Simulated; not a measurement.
For NaNbO3 (Pm-3m, No. 221, 5 atoms in the cell; start mp-3136; high-temperature phase), PBE-D3(BJ) (PAW) gives:

```
Quantity                    Value
-------------------  ------------
lattice parameter a       3.956 Å
cohesive energy      6.19 eV/atom
```

Q: What does r²SCAN+rVV10 (plane waves, PAW) give for the same quantities?

A: 
- lattice constant a: 3.941 Å (drops by 0.4 %)
- cohesive energy: 6.04 eV/atom (drops by 0.15 eV/atom)

Changes are worked out from the printed values.

Unless a cell is named, each level is at its own relaxed cell (PBE-D3(BJ) 12.38, r²SCAN+rVV10 12.25 Å³/atom).

Caveats: the relaxation could not lower the start's symmetry, so the cell can be a saddle point above a distorted one (PBE-D3(BJ), r²SCAN+rVV10). The free Nb atom behind both cohesive energies was set to three unpaired electrons, whereas its ground state has five, so both cohesive energies can be too high and their difference can be affected. The program's density-functional and Hartree–Fock values are scalar-relativistic unless marked +SOC, with PAW data made under PBE.

A start named mp-… is a Materials Project structure, which need not be a measured phase.
